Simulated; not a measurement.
zinc blende HgS, (111) cell, strained to HgSe (HgS held in this type, which need not be the stable form; held in plane at the lattice of HgSe): strain +4.49 and +4.49 % in plane, -3.31 % along the normal after relaxing.

```yaml
crystal:
  lattice:
    - [4.42679, 0.00000, 0.00000]
    - [-2.21340, 3.83371, 0.00000]
    - [0.00000, 0.00000, 10.03467]
  atoms:
    - { symbol: Hg, position: [0.00000, 0.00000, 0.99522] }
    - { symbol: S, position: [0.00000, 0.00000, 0.25478] }
    - { symbol: Hg, position: [0.33333, 0.66667, 0.32855] }
    - { symbol: S, position: [0.33333, 0.66667, 0.58811] }
    - { symbol: Hg, position: [0.66667, 0.33333, 0.66189] }
    - { symbol: S, position: [0.66667, 0.33333, 0.92145] }
```

Values marked by level come from PBE (plane waves to 420 eV, PAW); PBE with spin-orbit coupling (plane waves to 420 eV, PAW); HSE06 (plane waves to 420 eV, PAW); HSE06 with spin-orbit coupling (plane waves to 420 eV, PAW). Geometries and values that name no level are of the first. Values not marked SOC have no spin–orbit coupling. Its k-point mesh 9×9×3, Fermi–Dirac width 0.01 eV. HSE06 ran on meshes of its own (6×6×2); its edges and gaps are taken over the mesh and over extra points off it, mostly where PBE has its edges.

All levels ran on one geometry.

```csv
level,mesh,gap (eV),valence edge over the mean potential (eV),conduction edge (eV)
PBE,9×9×3,0.07,–,–
HSE06,6×6×2,[?],[?],[?]
PBE+SOC,9×9×3,under 0.05,–,–
HSE06+SOC,6×6×2,[?],[?],[?]
```

Problem. Complete the blanks.

Solution. 
- HSE06, gap (eV): 0.28
- HSE06, valence edge over the mean potential (eV): 0.95
- HSE06, conduction edge (eV): 1.23
- HSE06+SOC, gap (eV): 0.25
- HSE06+SOC, valence edge over the mean potential (eV): 0.96
- HSE06+SOC, conduction edge (eV): 1.22
